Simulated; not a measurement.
A structure of CaF2-ML on CaF2-ML (facing atoms over hollows or bridges; CaF2-ML a predicted or substrate-bound sheet, here free) off equilibrium:

```xyz
6
Lattice="3.5918 0.0000 0.0000 -1.7959 3.1106 0.0000 0.0000 0.0000 25.1000" Properties=species:S:1:pos:R:3 pbc="T T T"
F      1.7959     1.0369     9.0000
Ca     0.0000     0.0000     9.9500
F      0.0000     2.0737    10.9000
F      1.4966     2.5922    14.2000
Ca    -0.2993     1.5553    15.1500
F      1.4966     0.5184    16.1000
```

Method: PBE+D3(BJ) (plane waves to 420 eV, PAW). No spin–orbit coupling. Its k-point mesh 9×9×1, Fermi–Dirac width 0.01 eV. A dipole correction is on.

### Question
What forces act on the atoms (eV/Å, in the order given)?

### Answer
```csv
atom,Fx,Fy,Fz
F1,0.000,0.000,-0.076
Ca2,-0.002,-0.005,0.062
F3,-0.010,-0.009,0.105
F4,0.010,0.009,-0.105
Ca5,0.002,0.005,-0.062
F6,0.000,0.000,0.076
```
